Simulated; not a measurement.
## Ag2S with two functionals, pressure −2 GPa

The reference is Ag2S in the anti-fluorite structure (space group Fm-3m, No. 225; a = 6.236 Å; a model cell, its experimental status unchecked).

(Cell as relaxed with PBE.)

Levels (PAW, earlier PAW set): PBE (420 eV, no spin-orbit coupling); PBEsol (420 eV, without spin-orbit coupling).

Each level relaxes its own structure.

```
base                      PBE    PBEsol
-------------------  --------  --------
volume per atom      20.21 Å³  18.82 Å³
lattice parameter a   6.236 Å   6.090 Å
band gap                 zero      zero
```

Modification: hydrostatic tension (pressure −2 GPa).

| quantity | PBE | PBEsol |
|---|---|---|
| lattice parameter a | 6.308 Å | [?] |
| band gap | zero | [?] |

### Question
Given the PBE results, estimate those of PBEsol.

### Answer

- lattice parameter a, PBEsol: 6.144 Å
- band gap, PBEsol: zero

PBE's lattice parameter a lies 0.164 Å above PBEsol's (2.7 %); the two agree on the band gap. Neither level is exact; PBEsol is the comparison here, not a measurement.

Load acts through the strain it causes; cell and atoms are relaxed under it. Stability against distortions was not tested. All final runs are without spin polarisation. This is not the structure that Ag2S has at room temperature and ambient pressure. A zero or small gap of Ag2S can be the functional's error rather than a property of the material.
